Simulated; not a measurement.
Effect of pressure 7 GPa on GaN

Base system: GaN in the wurtzite structure (space group P6_3mc, No. 186; a = 3.219 Å, c = 5.244 Å).

Modification: cell and atoms relaxed at a pressure of 7 GPa.

Calculations: PBE (PAW; 420 eV plane waves; scalar-relativistic without spin-orbit coupling), earlier PAW set. Γ-centred 12×12×6 mesh, Fermi–Dirac width 0.05 eV.

```csv
quantity,base,changed,shift
volume per atom,11.76 Å³,11.33 Å³,-0.43 Å³
density,5.91 g/cm³,6.14 g/cm³,+0.23 g/cm³
lattice parameter a,3.219 Å,3.179 Å,-0.040 Å
shortest interatomic distance,1.967 Å,1.943 Å,-0.024 Å
enthalpy H = E + PV relative to the base's energy,–,+0.50 eV/atom,–
band gap,1.71 eV,1.96 eV,+0.25 eV
gap character,direct at Γ,direct at Γ,–
mean gap deformation potential ΔEg/Δln V,–,-6.6 eV,–
width of the top valence band,2.67 eV,2.79 eV,+0.126 eV
electron mass,"0.14 mₑ along c, 0.16 mₑ across (at Γ)","0.16 mₑ along c, 0.18 mₑ across (at Γ)",–
"valence-band top at Γ (three highest levels, from the VBM)","0.00, 0.00, -0.04 eV","0.00, 0.00, -0.04 eV",–
```

Load acts through the strain it causes; cell and atoms are relaxed under it. Masses are band curvatures over ±0.01 Å⁻¹ around the edge. No phonon test of stability was made. Tetrahedral semiconductors of this kind turn to denser phases somewhere between about 1 and 50 GPa; those were not computed, but wurtzite GaN turns to rocksalt only far above 7 GPa.
